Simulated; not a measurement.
Consider this model of liquid or glassy (it is in mid-quench) Si48O48. The frame is taken from the quench, at a set temperature of 2320 K (mean kinetic temperature of the ramp that ends there 2349 K), run with the CHGNet potential and a short-range wall. O atoms were pushed apart under 1.9 Å during the dynamics, to hinder bonds among them. The volume is set by the preparation, not predicted. It is a model cell: composition and starting density were chosen by hand, and all elements were melted together. Formal charges leave 96 electrons over. Levels lie close to the Fermi energy in this frame, and no moments were tried. The stretch lasted under a few ps.

```xyz
96
Lattice="11.7482 0.0000 0.0000 0.0000 11.7482 0.0000 0.0000 0.0000 11.7482" Properties=species:S:1:pos:R:3 pbc="T T T"
Si     4.0357     8.4908     7.0481
Si     4.3004     0.8409     6.8140
Si     7.2360     7.2219     4.7840
Si     4.1524     3.6240     1.6214
Si     3.6238     6.4277     9.0371
Si     2.2093     3.3536    11.0877
Si    10.3608     2.4956     1.7465
Si     6.7822     3.8533     9.1383
Si     7.5315     0.1363    10.6710
Si    11.2235     4.5490     0.3291
Si     8.7654     0.4262     7.8622
Si     8.5562     2.6630    11.5694
Si     9.2203     5.9675     3.3943
Si    11.6220     0.4545    11.5426
Si     5.8477     7.3591     8.2613
Si     0.8515     0.1738     9.1977
Si     2.7994     5.4222     3.6053
Si     4.0526     4.1329    10.2988
Si     7.0487    10.0789     5.6194
Si     1.3025     8.0526     0.6028
Si     8.3489     6.7864     0.2670
Si     7.5752    11.0517     3.0128
Si     7.8196     1.1623     5.5345
Si     7.0564     5.5215     2.6749
Si    11.5221     5.0501     5.0222
Si     8.7385     7.6878     8.4763
Si    10.9401     0.1658     3.1225
Si     4.7280     1.2898     4.2725
Si    10.7046     8.0583    10.6822
Si     5.4477    11.0574     9.1130
Si     7.1481     9.2921     8.3442
Si     0.1777     8.7825     2.3644
Si     0.7841     6.0151     6.9962
Si     3.4834     9.2162    11.1690
Si     4.8724     3.9534     4.8255
Si    10.5203    10.7100     5.9592
Si     6.2686     6.7235    10.8344
Si     3.0947     8.4979     4.1004
Si     7.6344     4.1434     6.0543
Si     1.7645    10.3367     6.9039
Si    10.6017     3.7658     9.2111
Si     1.6137     2.3264     8.9572
Si     4.7721     6.1487     0.9662
Si     9.1818    10.2491     0.8051
Si     4.6375    10.6339     2.1504
Si     5.8732     3.3470     2.7041
Si    10.4049     7.6107     5.8555
Si     6.4642     8.0653     0.9112
O      8.0419     9.9461     4.4461
O      2.7325     7.0745     3.7083
O      6.1434     4.5884     5.7735
O     11.6672     1.5559     0.9838
O      7.8146     4.0472     7.8897
O      4.7401     9.8765     9.9645
O      6.0349    11.6527    10.6663
O      9.9759    11.3445     4.6003
O      7.4825     3.4704    10.4675
O      5.6202     0.5910     5.7060
O     10.6472    10.7713    11.4989
O      0.7388    10.2684     8.2600
O      3.8929     2.6515     0.3141
O      0.3485     7.2058     1.8215
O      0.2497     2.8125     8.1201
O      3.6127     4.8421     4.9775
O      3.6188     9.6211     1.1695
O      5.1778     3.2887     9.4390
O      6.1470     6.2922     3.9548
O      7.5048     0.4364     4.0947
O      9.6315    10.9482     7.4992
O      3.0651     8.4816     5.6741
O      3.7035     0.1000     3.0516
O      1.0574     4.3018     0.2855
O      9.2155     7.0901    10.6443
O      9.9549     2.6172    10.6596
O      8.3151     2.5444     5.9397
O      2.9455    11.3966     6.7013
O      8.2319     0.9226     9.3761
O      8.1409    10.5328    11.3921
O     10.5891     8.1976     8.8930
O      2.2529     0.8086     9.4818
O      8.4144     7.4861     3.7282
O      2.9230     7.4762     7.8646
O      0.3376     7.1516     5.4685
O      8.9898    11.0187     2.2870
O      3.3917     4.6960     8.8604
O      9.9396     1.6175     2.9958
O      1.2938     5.2093     4.0052
O     10.4210     4.2081     1.9915
O      4.3470     0.5626     8.5318
O      7.8139     1.3396     0.1226
O      0.6935     4.6320     6.3095
O      0.6258     9.8214     1.2125
O      0.3208     7.5468    11.1393
O      8.2809     5.6721     5.5434
O      4.1905     2.6819     6.0240
O     10.0462     9.1442     5.7461
```

Method: PBE, scalar-relativistic without spin-orbit coupling (plane waves to 420 eV, PAW). Sampling: the zone centre alone; Fermi-Dirac width 0.1 eV; no spin polarisation. One k-point is coarse where levels lie close to the Fermi energy, as here: forces can move by some tenths of an eV/Å on a denser mesh.

Question: What static pressure (without the ions' kinetic part) does the frame have on this sampling and cutoff?

Answer: 2.02 GPa

Question: Give the DFT forces beside those of the CHGNet potential, and the mean absolute difference of the components.

Answer: 
```csv
atom,Fx,Fy,Fz,Fx CHGNet,Fy CHGNet,Fz CHGNet
Si1,-1.10,-0.49,0.25,-0.26,-0.35,0.14
Si2,-1.67,0.92,0.71,-0.66,0.90,0.87
Si3,-1.41,-0.04,3.20,-0.49,-1.02,1.90
Si4,-3.31,2.44,-1.09,-2.59,0.81,-1.86
Si5,0.06,0.12,-0.22,-0.05,-0.12,-0.15
Si6,-2.04,-0.61,1.88,-0.21,-0.26,1.32
Si7,-1.82,2.22,-1.98,-0.86,1.09,-1.85
Si8,-2.08,1.29,0.27,-2.02,0.25,-0.61
Si9,3.52,1.72,2.63,3.54,1.63,1.51
Si10,-2.10,1.78,0.39,-1.47,0.69,1.00
Si11,-1.51,2.88,0.04,-2.15,2.07,0.41
Si12,2.18,2.88,-0.22,0.84,2.67,-0.39
Si13,0.95,0.64,0.05,-0.30,0.54,0.53
Si14,0.16,-2.84,-1.60,-0.74,-2.39,-1.23
Si15,1.00,-0.62,0.31,0.18,-0.43,0.40
Si16,-4.56,-4.42,-0.44,-3.56,-3.08,-0.26
Si17,-0.37,-0.83,-0.08,0.20,0.36,0.93
Si18,1.35,1.92,-0.71,0.39,0.75,-0.76
Si19,-2.28,-1.93,3.26,-1.84,-1.08,3.07
Si20,2.14,-0.39,-1.12,0.81,-0.02,0.20
Si21,-0.15,-1.18,1.61,-0.44,-0.35,0.56
Si22,-2.19,-3.32,0.95,-1.77,-3.33,1.04
Si23,-1.39,-6.10,0.38,-1.37,-5.37,0.86
Si24,-2.05,-0.44,-0.87,-1.30,-0.39,-0.49
Si25,1.22,0.11,-4.57,2.18,0.63,-3.52
Si26,2.99,0.20,0.68,2.97,0.01,0.71
Si27,-1.58,-0.55,2.23,-1.75,-0.14,2.18
Si28,-1.23,-0.39,-2.05,-0.78,-0.57,-1.04
Si29,-5.31,1.53,-4.64,-4.04,1.21,-4.43
Si30,-0.41,0.49,1.57,-0.68,1.35,0.78
Si31,-0.57,1.22,-0.69,-0.25,0.64,-1.21
Si32,-2.49,0.96,4.69,-1.44,0.16,2.75
Si33,0.80,4.16,3.21,0.24,3.62,1.09
Si34,0.85,0.20,0.23,1.13,0.68,-0.41
Si35,2.27,-2.39,1.58,1.16,-2.73,2.98
Si36,1.82,-1.13,1.61,-0.06,-0.63,1.52
Si37,-0.76,-1.21,-1.77,-0.85,-0.49,-0.86
Si38,0.89,4.09,-2.03,0.80,2.65,-1.08
Si39,2.12,2.72,2.35,1.54,1.02,2.31
Si40,-3.07,-0.93,0.37,-1.69,-0.20,0.51
Si41,0.56,-1.71,0.38,0.71,-1.55,0.03
Si42,0.48,1.97,-0.13,0.08,1.54,0.09
Si43,0.16,-0.50,-0.54,0.37,-0.05,-0.05
Si44,3.41,-2.79,-1.43,2.66,-1.03,-0.94
Si45,-1.99,-0.29,1.08,-1.58,0.93,0.67
Si46,3.52,-1.03,3.25,2.88,-0.39,2.20
Si47,0.99,-1.87,0.56,1.09,-0.54,0.19
Si48,-0.71,0.42,1.07,-0.11,0.11,0.58
O49,0.20,-0.08,-3.75,0.15,-0.77,-3.21
O50,0.57,-3.46,-1.90,0.43,-2.34,-1.40
O51,-2.25,-2.17,0.05,-2.05,-1.34,-0.36
O52,-1.34,1.51,1.28,-0.43,1.33,0.74
O53,-1.25,-0.26,-1.55,-0.90,-0.21,-1.54
O54,-2.94,-1.84,0.91,-3.07,-1.94,1.70
O55,-3.74,0.71,-2.23,-3.67,0.44,-1.67
O56,1.29,2.44,-1.04,1.76,1.88,-1.35
O57,1.97,-0.56,2.42,1.98,-0.42,2.33
O58,-1.19,0.03,0.87,-1.93,-0.12,0.17
O59,-1.12,2.78,1.71,-1.05,1.96,1.56
O60,2.10,2.78,1.27,1.74,2.35,0.24
O61,-1.75,-0.15,0.18,-1.58,0.23,-0.42
O62,1.00,1.62,-0.48,0.61,0.82,-0.05
O63,-1.13,0.73,2.16,-0.79,-0.17,2.24
O64,-1.77,2.48,-0.87,-1.23,1.95,-1.16
O65,1.17,1.46,-1.14,1.04,1.22,-0.83
O66,2.90,-0.31,-0.69,2.60,-0.14,-0.77
O67,0.05,-0.11,-1.48,0.08,0.11,-1.11
O68,-0.22,4.88,0.96,0.31,4.68,0.64
O69,2.25,-2.10,-1.35,2.38,-1.92,-1.57
O70,1.05,-0.02,1.82,0.69,0.13,1.62
O71,2.71,-0.35,0.18,2.53,-0.77,0.52
O72,2.63,-1.14,-0.34,1.74,-1.21,-0.43
O73,1.62,0.81,-0.65,1.52,0.34,-0.10
O74,1.22,0.56,-2.27,0.85,0.59,-1.87
O75,-0.04,6.18,-0.99,0.51,6.88,-0.68
O76,2.28,2.81,-1.00,1.41,1.60,-0.57
O77,0.00,-1.79,-0.61,0.31,-1.47,-0.58
O78,-1.26,0.88,-1.41,-0.43,0.52,-0.78
O79,-1.86,-0.59,2.17,-2.10,-0.69,1.72
O80,2.17,0.50,0.03,0.94,0.97,0.19
O81,1.80,0.21,-1.06,1.67,-0.04,-1.00
O82,-0.07,-0.86,0.80,0.29,-0.83,0.70
O83,-1.59,-0.58,1.46,-1.60,-0.56,1.70
O84,2.89,0.32,-2.54,2.23,0.51,-2.00
O85,-0.67,3.46,-1.30,-0.57,2.62,-0.65
O86,0.85,-0.73,1.21,0.66,-0.71,1.04
O87,-3.68,-1.65,0.02,-4.04,-1.69,0.04
O88,2.48,-2.28,-1.51,1.90,-1.94,-1.63
O89,3.35,-0.53,-2.42,2.84,-0.48,-2.27
O90,-1.43,-3.72,-0.41,-0.80,-2.55,-0.08
O91,0.12,-2.64,-0.16,0.21,-3.03,0.58
O92,1.64,-2.70,-0.98,1.22,-1.64,-0.70
O93,2.52,-1.18,-0.55,1.71,-1.19,-0.60
O94,0.02,-2.29,0.02,-0.09,-0.84,-0.40
O95,0.42,-2.45,0.38,0.58,-2.05,-0.38
O96,0.76,0.47,0.18,0.98,0.12,0.23
```
(forces in eV/Å)
Mean absolute difference 0.503 eV/Å against an r.m.s. DFT component of 1.88 eV/Å.
